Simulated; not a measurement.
This input is the reference run, K₂Te in the anti-fluorite structure (space group Fm-3m, No. 225), computed with PBEsol, no SOC:

Input:
```yaml
crystal:
  lattice:
    - [0, 4.0454543595, 4.0454543595]
    - [4.0454543595, 0, 4.0454543595]
    - [4.0454543595, 4.0454543595, 0]
  atoms:
    - { symbol: K, position: [0.25, 0.25, 0.25] }
    - { symbol: K, position: [0.75, 0.75, 0.75] }
    - { symbol: Te, position: [0, 0, 0] }
basis: { ecutwfc: 420, ecutrho_ratio: 4, xc_grid: 2, fft_grid_basis: typed }
kpoints: { mp_grid: { grid: [7, 7, 7] } }
hamiltonian:
  xc: pbesol
  dispersion: none
  pseudopotentials: { kind: paw }
scf: { occupations: { method: fermi_dirac, width: 0.05 }, convergence: { dr2_threshold: 0.0000000003 } }
output: { forces: true, stress: true }
checkpoint: { write: state.ck, write_every: 1000 }
```

Problem. Write the input for this change: the cell is stretched by 1.00 % along z with no lateral relaxation; the atoms relax in the strained cell.

Solution. 
Input:
```yaml
crystal:
  lattice:
    - [0, 4.0454543595, 4.0859089031]
    - [4.0454543595, 0, 4.0859089031]
    - [4.0454543595, 4.0454543595, 0]
  atoms:
    - { symbol: K, position: [0.25, 0.25, 0.25] }
    - { symbol: K, position: [0.75, 0.75, 0.75] }
    - { symbol: Te, position: [0, 0, 0] }
basis: { ecutwfc: 420, ecutrho_ratio: 4, xc_grid: 2, fft_grid_basis: typed }
kpoints: { mp_grid: { grid: [7, 7, 7] } }
hamiltonian:
  xc: pbesol
  dispersion: none
  pseudopotentials: { kind: paw }
scf: { occupations: { method: fermi_dirac, width: 0.05 }, convergence: { dr2_threshold: 0.0000000003 } }
relax: { f_tol: 0.005, max_steps: 50 }
output: { forces: true, stress: true }
checkpoint: { write: state.ck, write_every: 1000 }
```
This is the input that was run.

No phonon test of stability was made.
